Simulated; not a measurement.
A periodic model of amorphous Si₂₆O₃₆C₈:

```xyz
70
Lattice="9.7897 0.6859 0.1703 0.6859 10.5764 -0.0012 0.1703 -0.0012 10.5059" Properties=species:S:1:pos:R:3 pbc="T T T"
Si     5.7618     7.3011    10.3810
Si     4.3303     3.1509     4.3970
Si     5.3900     1.0537     7.9663
Si     2.7471     5.8434     7.3595
Si     7.1298     5.1351     8.7135
Si     5.4789     5.2869     5.9841
Si     6.9981     9.8486     6.8908
Si     2.2509     0.7549    10.2802
Si     1.9716    10.5753     2.1090
Si     4.8618     7.6509     4.1009
Si    10.5545    10.0377    10.4520
Si     9.0725     1.6266     4.3386
Si     9.9340     3.6980     6.7396
Si     1.0555     7.3283     6.4886
Si     6.3167     1.3928     2.7412
Si     3.5224     9.2758     9.1911
Si     0.5317     5.2020     4.4253
Si     2.8216     2.9603     8.2133
Si     8.9113     9.5188     8.1971
Si     3.2610     5.0138     3.1242
Si     7.5625     6.7684     4.1238
Si     3.4320     9.8709     5.9979
Si     1.1339     9.6124     6.0890
Si     6.0773     2.7817    10.5489
Si     6.3725     8.7701     2.5331
Si     3.7473     4.8715     0.8431
O      3.8287     5.5164     6.1678
O      0.8365     4.2145     5.6722
O      7.7679     7.9767     3.0690
O      9.7813     5.2427     8.8603
O      1.4226     2.4293     7.4079
O      3.7151     9.4925     7.5690
O      0.6127     6.7119     5.0146
O      9.2947     2.6677     5.6087
O      6.6939    10.3715     2.5892
O     10.0515    10.6730     7.6280
O      0.3569     1.1542     2.9327
O      9.1355     9.5057     9.8608
O      2.0519     8.5703     9.5537
O     10.1658     6.8722     0.8122
O      5.6103     3.8907     5.1334
O      9.3828     2.2162     9.8074
O      2.8204     2.1432     9.6574
O      4.6877     8.1849     9.5248
O      5.7331     1.6164     9.4667
O      3.7608     6.5603     3.4821
O      7.5546     1.6902     3.7659
O      6.9445     3.9556     9.8260
O      3.9446     8.6702     5.0312
O      1.6037     4.9437     3.2527
O      8.7733     5.6955     4.0704
O      9.5569     8.0374     7.6980
O     10.0447    10.6970     4.9250
O      6.2377     8.3281     0.9598
O      3.5318     0.6512     5.3267
O      4.8364     6.0937     0.6419
O      0.8626     9.4714     1.3981
O      6.9023     6.6156     9.4091
O      4.5445     3.4597     0.6059
O      4.9581     2.0981     3.3008
O      6.6802     2.0601     1.2886
O      6.1206     5.0010     7.4528
C      1.2654     5.6341     0.1177
C      4.0965     2.0679     7.1632
C      6.1132     6.6833     5.0354
C      0.3478     0.6192     9.8912
C      2.8572     4.7416     8.7163
C      3.8085     1.8656     5.8155
C      8.9264     4.7522     8.1385
C      2.5115     5.0397    10.1339
```

Calculation: PBE, spin-unpolarised (so unpaired electrons at under-coordinated atoms were not allowed for), scalar-relativistic without spin-orbit coupling (plane waves to 420 eV, PAW).

A CHGNet melt-quench gave the starting glass, which DFT then relaxed. O atoms were pushed apart under 1.9 Å during the dynamics, to hinder bonds among them. The hot cell started wider than the set density and was brought back towards it in steps. It is the lowest in DFT energy of 2 quenches. It is a model cell: composition and starting density were chosen by hand, and all elements were melted together. No dispersion term was used. Its density started from a set value of 2.15 and ended at 2.15 g/cm³. The simulated quench (nominally 810 K/ps over its main leg) is rapid and tends to freeze in more defects than a deposited or slowly cooled glass has. A cell of this size samples the disorder only roughly. The volume was held where the preparation left it and the shape relaxed, at a PBE pressure of 0.2 GPa. Stress components on the final sampling reach 0.7 GPa. On a 2×2×2 Γ-centred mesh force components of up to 0.14 eV/Å stay, since the relaxation ran on the zone centre alone. Cycles of charging lowered its energy after that relaxation.

Cut-offs for bonds: Si-Si 2.60 Å, Si-O 1.92 Å, Si-C 2.19 Å, O-O 1.58 Å, O-C 1.52 Å, C-C 1.78 Å. Two cations that share two anions don't count as bonded, nor two that share one unless they lie closer than Si-Si 2.38 Å, Si-C 2.00 Å, C-C 1.63 Å.

Q: Give the coordination numbers, the mean lengths of the Si-O, Si-Si, Si-C and C-C bonds, and the bond angles.

A: 
```json
{
  "Mean coordination of Si": "3.77 (1 with 2, 4 with 3, 21 with 4)",
  "Mean coordination of O": "1.92 (3 with 1, 33 with 2)",
  "Mean coordination of C": "2.88 (1 with 2, 7 with 3)",
  "Mean Si-O bond": "1.648 Å (spread 0.025 Å, 65 counted)",
  "Mean Si-Si bond": "2.392 Å (spread 0.090 Å, 10 counted)",
  "Mean Si-C bond": "1.870 Å (spread 0.084 Å, 13 counted)",
  "Mean C-C bond": "1.402 Å (spread 0.068 Å, 3 counted)",
  "Bond angle at Si": "mean 109.7°, spread 8.9°",
  "Bond angle at O": "mean 141.3°, spread 15.7°",
  "Bond angle at C": "mean 121.5°, spread 14.8°"
}
```

Q: Which atoms depart from the most common coordination of their element?

A: Si3 has 3 (O45 1.64 Å, C64 1.83 Å, Si7 2.28 Å); Si4 has 3 (O27 1.64 Å, C67 1.75 Å, Si14 2.41 Å); Si7 has 2 (Si3 2.28 Å, Si19 2.34 Å); Si9 has 3 (O37 1.70 Å, O57 1.72 Å, Si8 2.58 Å); Si21 has 3 (O29 1.62 Å, O51 1.62 Å, C65 1.71 Å); O30 has 1 (C69 1.22 Å); O40 has 1 (C63 1.17 Å); O42 has 1 (C66 1.21 Å); C63 has 2 (O40 1.17 Å, C70 1.32 Å).
